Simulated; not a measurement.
Effect of Te on a Ge site (antisite), symmetric start on Ge2Sb2Te5

The parent structure is a 9-atom supercell of Ge2Sb2Te5 in the Petrov stacking, one of several proposed layer orders, with the Ge layers next to the van der Waals gap (space group P-3m1, No. 164; a = 4.233 Å, c = 17.441 Å) at its relaxed geometry.

The change: a neutral Te on a Ge site (antisite), symmetric start, atoms relaxed at fixed cell.

Method: PBE-D3(BJ), PAW, 420 eV (no spin-orbit coupling). Γ-centred 9×9×9 mesh, Fermi–Dirac width 0.05 eV.

```json
{
 "pressure": "-1.1 GPa (base 0.0 GPa)",
 "energy_gained_by_relaxation": "0.51 eV"
}
```

The cell is small, so the values are those of an ordered compound at a high defect concentration; dilute-limit values will differ. The defect started on the symmetric site and kept its symmetry, so it may sit on a saddle. The final runs are not spin-polarised. The defect cell is not spin-polarised. The D3 term's C6 switches between coordination references near this geometry, which can add small steps to energies.
